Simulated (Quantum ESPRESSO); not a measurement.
Output of a Quantum ESPRESSO run (abridged):

```
     Message from routine setup:
     using ibrav=0 with symmetry is DISCOURAGED, use correct ibrav instead
     G-vector sticks info
     --------------------
     sticks:   dense  smooth     PW     G-vecs:    dense   smooth      PW
     Sum        1605     793    241               120621    42599    6691

     bravais-lattice index     =            0
     lattice parameter (alat)  =       7.0998  a.u.
     unit-cell volume          =     892.1720 (a.u.)^3
     number of atoms/cell      =            8
     number of atomic types    =            4
     number of electrons       =        74.00
     number of Kohn-Sham states=           44
     kinetic-energy cutoff     =      50.0000  Ry
     charge density cutoff     =     400.0000  Ry
     scf convergence threshold =      1.0E-09
     mixing beta               =       0.3000
     number of iterations used =            8  plain     mixing
     Exchange-correlation= SLA  PW   PSX  PSC
                           (   1   4  10   8   0   0   0)

     crystal axes: (cart. coord. in units of alat)
               a(1) = (   1.000000   0.000000   0.000000 )
               a(2) = (   0.000000   1.000000   0.000000 )
               a(3) = (   0.000000   0.000000   2.492930 )

     reciprocal axes: (cart. coord. in units 2 pi/alat)
               b(1) = (  1.000000  0.000000  0.000000 )
               b(2) = (  0.000000  1.000000  0.000000 )
               b(3) = (  0.000000  0.000000  0.401134 )

     ./ba_pbesol_v1.uspp.F.UPF
     Pseudo is Ultrasoft + core correction, Zval = 10.0
     Using radial grid of  907 points,  7 beta functions with:
     Q(r) pseudized with  6 coefficients,  rinner =    1.700   1.700   1.700
                                                       1.700   1.700   1.700
                                                       1.700

     ./cu_pbesol_v1.2.uspp.F.UPF
     Pseudo is Ultrasoft + core correction, Zval = 19.0
     Using radial grid of  867 points,  6 beta functions with:
     Q(r) pseudized with  8 coefficients,  rinner =    1.150   1.150   1.150
                                                       1.150   1.150

     ./sb_pbesol_v1.4.uspp.F.UPF
     Pseudo is Ultrasoft + core correction, Zval = 15.0
     Using radial grid of  891 points,  6 beta functions with:
     Q(r) pseudized with  8 coefficients,  rinner =    1.350   1.350   1.350
                                                       1.350   1.350

     ./o_pbesol_v1.2.uspp.F.UPF
     Pseudo is Ultrasoft + core correction, Zval =  6.0
     Using radial grid of  737 points,  5 beta functions with:
     Q(r) pseudized with  8 coefficients,  rinner =    0.900   0.900   0.900
                                                       0.900   0.900

     atomic species   valence    mass     pseudopotential
     Ba               10.00   137.32700     Ba( 1.00)
     Cu               19.00    63.54600     Cu( 1.00)
     Sb               15.00   121.76000     Sb( 1.00)
     O                 6.00    15.99900     O ( 1.00)

      8 Sym. Ops. (no inversion) found

   Cartesian axes

     site n.     atom                  positions (alat units)
         1        Ba     tau(   1) = (   0.0000000   0.0000000   0.0796990  )
         2        Cu     tau(   2) = (   0.5000000   0.5000000   0.6918129  )
         3        Sb     tau(   3) = (   0.5000000   0.5000000   1.7746169  )
         4        O      tau(   4) = (   0.0000000   0.5000000   1.6349381  )
         5        O      tau(   5) = (   0.5000000   0.0000000   1.6349381  )
         6        O      tau(   6) = (   0.0000000   0.5000000   0.5892289  )
         7        O      tau(   7) = (   0.5000000   0.0000000   0.5892289  )
         8        O      tau(   8) = (   0.5000000   0.5000000   2.2874624  )

     number of k points=    20  Fermi-Dirac smearing, width (Ry)=  0.0037
                       cart. coord. in units 2pi/alat
        k(    1) = (   0.0000000   0.0000000   0.0000000), wk =   0.0136054
        k(    2) = (   0.0000000   0.0000000   0.1337115), wk =   0.0272109
        k(    3) = (   0.0000000   0.1428571   0.0000000), wk =   0.0544218
   [... 17 lines left out ...]

     Dense  grid:   120621 G-vectors     FFT dimensions: (  45,  45, 120)

     Smooth grid:    42599 G-vectors     FFT dimensions: (  32,  32,  80)

     Initial potential from superposition of free atoms

     starting charge      71.9862, renormalised to      74.0000

     negative rho (up, down):  9.902E-02 0.000E+00

     Self-consistent Calculation

     iteration #  1     ecut=    50.00 Ry     beta= 0.30
     Davidson diagonalization with overlap
     ethr =  1.00E-02,  avg # of iterations =  2.3

     negative rho (up, down):  9.551E-02 0.000E+00

     total energy              =    -818.85349065 Ry
     estimated scf accuracy    <       2.63582828 Ry

     iteration #  2     ecut=    50.00 Ry     beta= 0.30
     Davidson diagonalization with overlap
     ethr =  3.56E-03,  avg # of iterations =  2.0

     negative rho (up, down):  9.399E-02 0.000E+00

     total energy              =    -819.27682957 Ry
     estimated scf accuracy    <       1.39955544 Ry

     iteration #  3     ecut=    50.00 Ry     beta= 0.30
     Davidson diagonalization with overlap
     ethr =  1.89E-03,  avg # of iterations =  1.9

     negative rho (up, down):  9.206E-02 0.000E+00

     total energy              =    -819.40698621 Ry
     estimated scf accuracy    <       0.15276153 Ry

   [... 13 blocks of this kind left out ...]

     iteration # 17     ecut=    50.00 Ry     beta= 0.30
     Davidson diagonalization with overlap
     ethr =  1.17E-11,  avg # of iterations =  1.1

     negative rho (up, down):  8.809E-02 0.000E+00

     total energy              =    -819.42281472 Ry
     estimated scf accuracy    <          3.7E-09 Ry

     iteration # 18     ecut=    50.00 Ry     beta= 0.30
     Davidson diagonalization with overlap
     ethr =  5.00E-12,  avg # of iterations =  1.0

     negative rho (up, down):  8.809E-02 0.000E+00

     End of self-consistent calculation

          k = 0.0000 0.0000 0.0000 (  5303 PWs)   bands (ev):

  -105.9356 -63.6388 -63.6388 -63.0847 -23.2580 -23.2420 -23.0418 -23.0418
   -22.9124 -19.3283 -13.1786 -11.1572 -10.7972  -9.8232  -9.6788  -4.1563
    -4.1563  -4.1409  -0.2432  -0.2432   0.0275   2.1210   2.1210   2.9900
     3.5818   3.7292   3.8357   4.2408   4.2408   4.6687   4.6687   4.7544
     4.9672   5.1169   5.1169   5.7881   5.8431   5.9810   5.9810  10.3865
    10.4096  11.1902  11.7902  14.4036

          k = 0.0000 0.0000 0.1337 (  5268 PWs)   bands (ev):

  -105.9356 -63.6388 -63.6388 -63.0847 -23.2580 -23.2419 -23.0418 -23.0418
   -22.9124 -19.3283 -13.1790 -11.1536 -10.8004  -9.8232  -9.6788  -4.1563
    -4.1563  -4.1414  -0.2433  -0.2433   0.0243   2.1212   2.1212   3.0621
     3.5831   3.7292   3.7829   4.2450   4.2450   4.6639   4.6639   4.7541
     4.8779   5.1172   5.1172   5.8397   5.8591   5.9816   5.9816  10.3656
    10.4185  11.1421  11.9576  14.2777

   [... 18 blocks of this kind left out ...]

     the Fermi energy is     6.3204 ev

!    total energy              =    -819.42281472 Ry
     estimated scf accuracy    <          8.6E-11 Ry
     smearing contrib. (-TS)   =      -0.00224451 Ry
     internal energy E=F+TS    =    -819.42057021 Ry

     The total energy is F=E-TS. E is the sum of the following terms:
     one-electron contribution =    -629.74846677 Ry
     hartree contribution      =     350.52897865 Ry
     xc contribution           =    -145.50569234 Ry
     ewald contribution        =    -394.69538975 Ry

     convergence has been achieved in  18 iterations

     negative rho (up, down):  8.809E-02 0.000E+00

     Forces acting on atoms (cartesian axes, Ry/au):

     atom    1 type  1   force =     0.00000000    0.00000000    0.00876020
     atom    2 type  2   force =     0.00000000    0.00000000   -0.01423299
     atom    3 type  3   force =     0.00000000    0.00000000    0.00497078
     atom    4 type  4   force =     0.00000000    0.00000000    0.00250014
     atom    5 type  4   force =     0.00000000    0.00000000    0.00250014
     atom    6 type  4   force =     0.00000000    0.00000000   -0.00227468
     atom    7 type  4   force =     0.00000000    0.00000000   -0.00227468
     atom    8 type  4   force =     0.00000000    0.00000000    0.00005111

     Total force =     0.018080     Total SCF correction =     0.000011

     negative rho (up, down):  8.809E-02 0.000E+00
          total   stress  (Ry/bohr**3)                   (kbar)     P=      -33.32
  -0.00025870   0.00000000   0.00000000          -38.06        0.00        0.00
   0.00000000  -0.00025870   0.00000000            0.00      -38.06        0.00
   0.00000000   0.00000000  -0.00016205            0.00        0.00      -23.84

   JOB DONE.
```

Q: Write an input that gives this output.

A: Other spellings and defaults could give the same log, and not every line can be read from it. The input that was run (DFT, PBEsol, plane waves, GBRV 1.5 ultrasoft (PBESOL) pseudopotentials):

```fortran
&CONTROL
   calculation = 'scf'
   prefix = 'BaCuSbO5'
   outdir = './out'
   pseudo_dir = './'
   tprnfor = .true.
   tstress = .true.
/
&SYSTEM
   ibrav = 0
   celldm(1) = 7.09980121
   nat = 8
   ntyp = 4
   ecutwfc = 50
   ecutrho = 400
   occupations = 'smearing'
   smearing = 'fd'
   degauss = 0.0036749
/
&ELECTRONS
   conv_thr = 1.0d-9
   mixing_beta = 0.3
/
ATOMIC_SPECIES
Ba   137.3270  ba_pbesol_v1.uspp.F.UPF
Cu    63.5460  cu_pbesol_v1.2.uspp.F.UPF
Sb   121.7600  sb_pbesol_v1.4.uspp.F.UPF
O     15.9990  o_pbesol_v1.2.uspp.F.UPF
ATOMIC_POSITIONS {crystal}
Ba    0.00000000    0.00000000    0.03197000
Cu    0.50000000    0.50000000    0.27751000
Sb    0.50000000    0.50000000    0.71186000
O     0.00000000    0.50000000    0.65583000
O     0.50000000    0.00000000    0.65583000
O     0.00000000    0.50000000    0.23636000
O     0.50000000    0.00000000    0.23636000
O     0.50000000    0.50000000    0.91758000
K_POINTS {automatic}
7 7 3  0 0 0
CELL_PARAMETERS {alat}
   1.00000000     0.00000000     0.00000000
   0.00000000     1.00000000     0.00000000
   0.00000000     0.00000000     2.49292970
```

The starting cell comes from a database of computed structures (which also holds hypothetical and non-ambient phases and stackings), without a prior relaxation at this level. Its lattice was rescaled by a random factor within 2.5 % of one. Spin polarisation is off, so a magnetic state, if there is one, cannot be reached. With a pressure of about -3 GPa the cell is away from its equilibrium volume at this level. The run gives no clean gap (levels at the Fermi energy touch, overlap or are partly filled at this smearing), which alone does not show that the compound is a metal.
